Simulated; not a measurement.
A set of related cells and their work function (top / bottom face where they differ).

Cell A: a slab of Ru (hcp, P6₃/mmc) cut along (0001), 33 atoms, hexagonal cell of 5.44 Å (25.7 Å²), symmetry P3m1 within 0.02 Å, 15.9 Å thick under 17 Å of vacuum, in-plane vectors held at the crystal's; planes from bottom to top: Ru4 × 8 | C; added, foreign or displaced atoms, above the top plane: C bound to 3 Ru at 1.93 Å; spin state with PBE: run without spin, k-point mesh 8×8×1.
```
CELL_PARAMETERS angstrom
      5.44359     0.00000     0.00000
      2.72180     4.71429     0.00000
      0.00000     0.00000    32.57965
ATOMIC_POSITIONS crystal
  Ru 0.83347 0.33307 0.24927
  Ru 0.33333 0.33333 0.24924
  Ru 0.83347 0.83347 0.24927
  Ru 0.33307 0.83347 0.24927
  Ru 0.00000 0.00000 0.31230
  Ru 0.50019 0.99963 0.31260
  Ru 0.99963 0.50019 0.31260
  Ru 0.50019 0.50019 0.31260
  Ru 0.83343 0.33313 0.37874
  Ru 0.33333 0.33333 0.37831
  Ru 0.83343 0.83343 0.37874
  Ru 0.33313 0.83343 0.37874
  Ru 0.00000 0.00000 0.44414
  Ru 0.50010 0.99979 0.44470
  Ru 0.99979 0.50010 0.44470
  Ru 0.50010 0.50010 0.44470
  Ru 0.83302 0.33396 0.51052
  Ru 0.33333 0.33333 0.50996
  Ru 0.83302 0.83302 0.51052
  Ru 0.33396 0.83302 0.51052
  Ru 0.00000 0.00000 0.57436
  Ru 0.50065 0.99870 0.57646
  Ru 0.99870 0.50065 0.57646
  Ru 0.50065 0.50065 0.57646
  Ru 0.83386 0.33228 0.64278
  Ru 0.33333 0.33333 0.64123
  Ru 0.83386 0.83386 0.64278
  Ru 0.33228 0.83386 0.64278
  Ru 0.00000 0.00000 0.70517
  Ru 0.50799 0.98403 0.70775
  Ru 0.98403 0.50799 0.70775
  Ru 0.50799 0.50799 0.70775
  C  0.33333 0.33333 0.73859
```

Cell B: a slab of Ru (hcp, P6₃/mmc) cut along (0001), 9 atoms, hexagonal cell of 2.72 Å (6.4 Å²), symmetry P3m1 within 0.02 Å, 16.2 Å thick under 16 Å of vacuum, in-plane vectors held at the crystal's; planes from bottom to top: Ru × 8 | C; added, foreign or displaced atoms, above the top plane: C bound to 3 Ru at 1.93 Å; spin state with PBE: run without spin, k-point mesh 20×20×1.
```xyz
9
Lattice="2.7218 0.0000 0.0000 1.3609 2.3571 0.0000 0.0000 0.0000 32.5797" Properties=species:S:1:pos:R:3 pbc="T T T"
Ru     2.7218     1.5714     8.1153
Ru     0.0000     0.0000    10.1778
Ru     2.7218     1.5714    12.3250
Ru     0.0000     0.0000    14.4860
Ru     2.7218     1.5714    16.6400
Ru     0.0000     0.0000    18.7586
Ru     2.7218     1.5714    20.9101
Ru     0.0000     0.0000    23.1968
C      2.7218     1.5714    24.3210
```

Computed with an electronic-structure code (plane waves, PAW), its PAW set soft_1, cutoff 420 eV, 500 eV for r2SCAN. The structures are at rest with PBE, within the held lattices; other levels are single points on them. Neutral cells; Fermi-Dirac smearing of at most 0.10 eV in the solids, energies taken to zero width. The lattices are those relaxed with PBE, so at other levels the solids can be strained, which adds to the spread. Larger cells are relaxed from a start prepared with the learned potential CHGNet, on a coarser mesh till forces fall under 0.03 eV/Å, which some starts already meet. Cells are local rest points, mostly with their start's symmetry. No correction for cell size. Spin-orbit coupling is left out. A dispersion term ran beside these levels; it doesn't touch the electrons. Vacuum level less Fermi level; the slabs are metallic.

Task: Give the work function (top / bottom face where they differ) (eV) at the level PBE, cell by cell.

Result: 
| cell | PBE |
|---|---|
| A | 5.43 / 4.98 |
| B | 5.61 / 5.00 |

With PBE the top face's value of B exceeds that of A by 0.18 eV.

Task: Does the picture change with the functional?

Result: 
```json
[
 {"system": "A", "r2SCAN": "5.48 / 4.98"},
 {"system": "B", "r2SCAN": "5.73 / 5.00"}
]
```

With r2SCAN the top face's value of B exceeds that of A by 0.25 eV.

The program is a quantum-chemistry and plane-wave code.
